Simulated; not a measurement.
The starting structures come from a database of crystals and need not be the phases stable at ambient conditions.

The first run of each system starts from parallel moments on all its atoms from V to Ni; any other order comes from its own run or couplings.

```xyz
12
Lattice="2.4520 -4.2402 0.0000 2.4520 4.2402 0.0000 -1.6587 0.0000 4.7001" Properties=species:S:1:pos:R:3 pbc="T T T"
Li     2.4520     0.0000     0.0000
Li    -0.8294     0.0000     2.3500
Li     1.6226     1.3675     2.3500
Li     1.6226    -1.3675     2.3500
Mn     2.4520    -2.8231     0.0000
Mn     2.4520     2.8231     0.0000
O      0.7025     0.0000     1.0701
O      2.5428     0.0000     3.6300
O      3.3241    -1.5105     1.0557
O     -0.0788     1.5105     3.6444
O     -0.0788    -1.5105     3.6444
O      3.3241     1.5105     1.0557
```

Space group of this cell: C2/m. The cell is taken as given; by PBEsol+U its mean pressure is 2.4 GPa.

Signs of the converged moments (0: under 0.4 μB), in the order of the atoms: 0 0 0 0 + + 0 0 0 0 0 0.

Imposed collinear ferromagnetic reference state. Couplings at constrained moments on a 6×6×6 mesh, U_eff Mn 3.90 eV. Fermi-Dirac width 0.05 eV. Tables hold the largest couplings alone.

Convention: E = −Σ J_ij e_i·e_j over ordered pairs i ≠ j of unit vectors, so each pair counts twice and J > 0 favours parallel moments.

**Question.** Predict the site moments and the largest exchange couplings from PBEsol+U.

**Answer.** Moments (μB, in spheres of 0.41 times each site's shortest bond): Mn5 2.66, Mn6 2.66.

| site | partner | distance (Å) | neighbours | J (meV) |
|---|---|---|---|---|
| Mn5 | Mn6 | 2.83 | 2 | 3.55 |
| Mn5 | Mn6 | 2.83 | 1 | 3.10 |
| Mn5 | Mn5 | 4.90 | 4 | 0.39 |
| Mn6 | Mn6 | 4.90 | 4 | 0.39 |
| Mn5 | Mn5 | 4.90 | 2 | 0.41 |
| Mn6 | Mn6 | 4.90 | 2 | 0.41 |
| Mn5 | Mn6 | 5.65 | 1 | -0.15 |
| Mn5 | Mn6 | 5.66 | 2 | -0.13 |
| Mn5 | Mn5 | 5.71 | 2 | -0.12 |
| Mn6 | Mn6 | 5.71 | 2 | -0.12 |
